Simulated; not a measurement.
**(Al,Ga,In)P: Al5Ga6In5P16**

A 32-atom cell of (Al,Ga,In)P started in the zinc blende structure, site fractions Al 0.312, Ga 0.375, In 0.312, short-range order -0.11 among the nearest mixed sites of the first mixed sublattice (0 is random, a negative value favours unlike neighbours), space group P1 at the end.

The mixing enthalpy is taken against the end members in the zinc blende type, relaxed in the same cell and mesh.

Method: PBE (plane waves to 420 eV, PAW). Scalar-relativistic, without spin–orbit coupling; PBE gaps are too small against experiment. Its k-point mesh 3×3×3, Fermi–Dirac width 0.01 eV.

| Property | Value |
|---|---|
| volume per atom | 22.48 Å³ |
| Ga–P bonds (within 1.22 times the sum of covalent radii) | 2.404 Å on average, from 2.377 to 2.442 (24) |
| In–P bonds (within 1.22 times the sum of covalent radii) | 2.546 Å on average, from 2.541 to 2.554 (20) |
| Al–P bonds (within 1.22 times the sum of covalent radii) | 2.396 Å on average, from 2.373 to 2.436 (20) |
| mixing enthalpy per site of the mixed sublattice | 35 meV |
| departure of the mean lattice parameter from Vegard's line | under 0.15 %, inside the noise of the relaxations |
| PBE gap over the mesh and listed points off it | 1.46 eV |

```xyz
32
Lattice="-5.6384 5.6562 5.6408 5.6387 -5.6530 5.6381 5.6394 5.6541 -5.6377" Properties=species:S:1:pos:R:3 pbc="T T T"
In     5.6609     2.8265    -2.8011
Ga     5.6609    -0.0249    -0.0076
Al     5.6222    -2.8181     2.8389
Ga     2.8294     5.6811    -2.8570
Al    -0.0187     0.0820     0.0065
In     2.7736     2.8305     0.0031
Ga     2.8285    -0.0269     2.8574
In     5.6595     2.8287     2.8020
Ga     2.8597    -2.8247     5.6404
Al    -0.0209     5.5749    -0.0060
Al    -0.0182     2.8195     2.8031
Al     2.8131     5.6836     2.8317
Ga     0.0258     0.0265     5.6469
In     2.7735     2.8309     5.6386
Ga    -2.8250     5.6290     2.8131
In    -2.7779     2.8267     5.6406
P      1.4900    -1.3669     4.3308
P      7.1282     1.3685     1.3084
P      1.3468     4.3063    -1.5095
P     -1.3291     1.3548     4.1517
P      1.3467     1.3498     1.5113
P      4.2162     4.3876     1.4043
P      4.2377     1.2852     4.2519
P     -4.2426     4.3873     4.2674
P     -1.4153     4.2039     1.4183
P      1.3985     6.9157     1.3784
P      1.3337     4.2918     4.1272
P      4.2198    -4.2056     4.2181
P      1.3334     1.3723     7.1468
P      4.2406     4.3695    -4.2518
P      4.2169     1.2768    -1.3973
P      4.3098    -1.3558     1.4876
```
